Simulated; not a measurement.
Start from ZnS in the zinc blende structure (space group F-43m, No. 216; a = 5.357 Å). Axes: x, y, z lie along the cube axes.

Level of theory: Kohn–Sham DFT with the PBEsol functional, run with PAW and 420 eV plane waves, no spin-orbit coupling, earlier PAW set.

Before the change:

The valley order comes out as Γ 2.08 eV; X along ⟨100⟩ 3.17 eV; L along ⟨111⟩ 3.23 eV and the valence-band top at Γ comes out as 0.00, 0.00, 0.00 eV. The electron mass is 0.17 mₑ (at Γ).

Perturbation: tensor shear ε_xy = +0.46 % (engineering shear γ = 0.0092); the atoms relax in the strained cell.

Task: What happens to the valley order, valence-band top at Γ, stress and electron mass?

Result: The valley order (the lowest conduction-band minima on the path, energy above the VBM, named in the base's zone) becomes Γ 2.05 eV; X along [001] 3.14 eV; X along [010] 3.15 eV; L along [1-11] 3.17 eV (base: Γ 2.08 eV; X along ⟨100⟩ 3.17 eV; L along ⟨111⟩ 3.23 eV); the valence-band top at Γ (three highest levels, from the VBM) becomes 0.00, -0.03, -0.05 eV (base: 0.00, 0.00, 0.00 eV); the stress (xx, yy, zz, yz, xz, xy; compression positive) amounts to (-0.01, -0.01, -0.01, 0.00, 0.00, -0.45) GPa; the electron mass is still 0.17 mₑ (at Γ).

The levels and masses belong to the bands next to the band gap. Effective masses come from finite differences of ±0.01 Å⁻¹. No phonon test of stability was made.
